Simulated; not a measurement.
# Step by step: energy of one form of SiC over another

Subject: the energy of one form of SiC over another. The value is E(A) − E(B), in meV per atom.

A: SiC (rock salt, Fm-3m), 2 atoms in the cell; this is a structure built by hand that this text hasn't matched to a measured one.
```yaml
crystal:
  lattice:
    - [0.00000, 2.02760, 2.02760]
    - [2.02760, 0.00000, 2.02760]
    - [2.02760, 2.02760, 0.00000]
  atoms:
    - { symbol: Si, position: [0.00000, 0.00000, 0.00000] }
    - { symbol: C, position: [0.50000, 0.50000, 0.50000] }
```

B: SiC (2H, wurtzite, P6₃mc), 4 atoms in the cell. Conventional cell: a = b = 3.0919 Å, c = 5.0742 Å, α = β = 90.00°, γ = 120.00°.

The program with PAW potentials; structures come from PBE relaxations, nuclei static, no net charge. The program runs with its PAW set soft_1. Other levels take these structures, unless marked own geometry. A dispersion term (D3(BJ), or D4 for r2SCAN) was computed beside these levels and is taken off wherever the name lacks it. No phonons were computed, so the higher form may be unstable once its symmetry is let go.

Total energies of the cells in eV, at zero smearing width. They compare only within one column; the weights balance every element.

| cell | atoms | weight | PBE | r2SCAN (own geometry) |
|---|---|---|---|---|
| A: SiC (rock salt) | 2 | +2 | -885.68746 | -889.68136 |
| B: SiC (2H, wurtzite) | 4 | −1 | -1774.31458 | -1782.64439 |

PBE: 2 × (-885.68746) − (-1774.31458) = 2.940 eV; dividing by 4 atoms gives 735 meV/atom.

r2SCAN (own geometry): 2 × (-889.68136) − (-1782.64439) = 3.282 eV; dividing by 4 atoms gives 820 meV/atom.

What follows from the PBE value: Against the thermal energy at 300 K, k_BT = 25.9 meV, the difference of 734.9 meV per atom is 28 k_BT. To turn the order at 1000 K, where k_BT = 86.2 meV, the higher one would need 8.5 k_B per atom more entropy.
